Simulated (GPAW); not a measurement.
```
CELL_PARAMETERS angstrom
      5.48000     0.00000     0.00000
      0.90997     5.63703     0.00000
      1.63353     2.34865     7.89025
ATOMIC_POSITIONS crystal
  I  0.18610 0.00000 0.18610
  I  0.81390 0.00000 0.81390
  Cl 0.87190 0.72470 0.13500
  Cl 0.12810 0.27530 0.86500
  Cl 0.20690 0.72810 0.46440
  Cl 0.79310 0.27190 0.53560
  Cl 0.54020 0.72830 0.79580
  Cl 0.45980 0.27170 0.20420
```

Method: PBEsol, GPAW PAW datasets PBEsol (made by gpaw-setup) (plane waves; GPAW).

The set-up and first iterations of a GPAW log for ICl3 (P-1, 8 atoms in the cell):

```
Input parameters:
  convergence: {bands: CBM+1.0,
                density: 1e-05,
                energy: 1e-05}
  kpts: {gamma: True,
         size: (4, 4, 3)}
  maxiter: 120
  mode: {ecut: 550,
         name: pw}
  nbands: -4
  occupations: {name: fermi-dirac,
                width: 0.1}
  symmetry: {symmorphic: False,
             tolerance: 0.0005}
  xc: PBEsol

species:
  I:
    name: Iodine
    Z: 53.0
    valence: 7
    core: 46
    charge: 0.0
    file: I.PBEsol.gz

    # Using partial waves for I as LCAO basis

  Cl:
    name: Chlorine
    Z: 17.0
    valence: 7
    core: 10
    charge: 0.0
    file: Cl.PBEsol.gz

    # Using partial waves for Cl as LCAO basis

Reference energy: -462136.625702  # eV

Spin-paired calculation

Convergence criteria:
 Maximum [total energy] change in last 3 cyles: 1e-05 eV / valence electron
 Maximum integral of absolute [dens]ity change: 1e-05 electrons / valence electron
   [... lines left out ...]
  External potential:
    NoExternalPotential

XC parameters: PBEsol with 2 nearest neighbor stencil

Number of atoms: 8
Number of atomic orbitals: 32
Number of bands in calculation: 32
Number of valence electrons: 56
Bands to converge: CBM+1.0

Density initialized from atomic densities
  32 bands from LCAO basis set

Atomic positions and initial magnetic moments

Positions:
   0 I      1.323828    0.437083    1.468375    ( 0.0000,  0.0000,  0.0000)
   1 I      5.789700    1.911565    6.421871    ( 0.0000,  0.0000,  0.0000)
   2 Cl     5.657994    4.402219    1.065183    ( 0.0000,  0.0000,  0.0000)
   3 Cl     2.365504    3.583454    6.825063    ( 0.0000,  0.0000,  0.0000)
   4 Cl     2.554972    5.195030    3.664230    ( 0.0000,  0.0000,  0.0000)
   5 Cl     5.468526    2.790643    4.226016    ( 0.0000,  0.0000,  0.0000)
   6 Cl     4.922989    5.974499    6.279058    ( 0.0000,  0.0000,  0.0000)
   7 Cl     3.100509    2.011174    1.611188    ( 0.0000,  0.0000,  0.0000)

Unit cell:
           periodic     x           y           z      points  spacing
  1. axis:    yes    5.480000    0.000000    0.000000    30     0.1782
  2. axis:    yes    0.909970    5.637025    0.000000    32     0.1688
  3. axis:    yes    1.633528    2.348648    7.890246    48     0.1644

  Lengths:   5.480000   5.710000   8.392886
  Angles:   72.104672  78.776747  80.830001

Effective grid spacing dv^(1/3) = 0.1742
     iter     time        total  log10-change:
                         energy   eigst   dens
iter:   1 --:--:--   -19.246729
iter:   2 --:--:--   -18.673781          -1.04
iter:   3 --:--:--   -16.967917          -1.09
iter:   4 --:--:--   -16.891290          -1.33
iter:   5 --:--:--   -16.793114          -1.41
iter:   6 --:--:--   -16.733227          -1.74
iter:   7 --:--:--   -16.709644          -1.98
iter:   8 --:--:--   -16.714052          -2.20
iter:   9 --:--:--   -16.708993          -2.28
iter:  10 --:--:--   -16.708501          -2.67
iter:  11 --:--:--   -16.708446c         -2.92
iter:  12 --:--:--   -16.708292c         -2.95
iter:  13 --:--:--   -16.708270c         -3.10
iter:  14 --:--:--   -16.708246c         -3.32
iter:  15 --:--:--   -16.708280c         -3.39
```

Problem. Will this run converge, and how will it end?

Solution. The run ended unconverged after 120 iterations. It gives no final result for the task that was set. The log goes on:

```
   [... 9 lines left out ...]
iter:  25 --:--:--   -16.708212c         -4.42
iter:  26 --:--:--   -16.708212c         -4.82
iter:  27 --:--:--   -16.708212c         -4.95
iter:  28 --:--:--   -16.708212c         -4.98
iter:  29 --:--:--   -16.708212c         -5.14c
iter:  30 --:--:--   -16.708212c         -5.18c
iter:  31 --:--:--   -16.708212c         -5.32c
iter:  32 --:--:--   -16.708212c         -5.37c
iter:  33 --:--:--   -16.708212c         -5.45c
   [... 83 lines left out ...]
iter: 117 --:--:--   -16.708212c         -14.21c
iter: 118 --:--:--   -16.708212c         -14.27c
iter: 119 --:--:--   -16.708212c         -14.31c
iter: 120 --:--:--   -16.708212c         -14.31c
Not enough bands for CBM+1.0
Traceback (most recent call last):
   [... frames left out ...]
gpaw.KohnShamConvergenceError: Not enough bands for CBM+1.0
```

The starting cell comes from a database of published, mostly measured structures (it also holds non-ambient and calculated ones), without a prior relaxation at this level. Spin-orbit coupling is off.

The run was DFT PBEsol, plane waves, GPAW PAW datasets PBEsol (made by gpaw-setup). Main settings of its input:

| key | value |
|---|---|
| mode | pw |
| ecut | 550 eV |
| xc | PBEsol |
| kpts | 4 4 3 |
| mesh shift (steps) | 0 0 0 |
| occupations.name | fermi-dirac |
| occupations.width | 0.1 eV |
| nbands | -4 |
| convergence.density | 1e-05 e/electron |
| convergence.energy | 1e-05 eV/electron |
| convergence.bands | CBM+1.0 |
| symmetry.symmorphic | false |
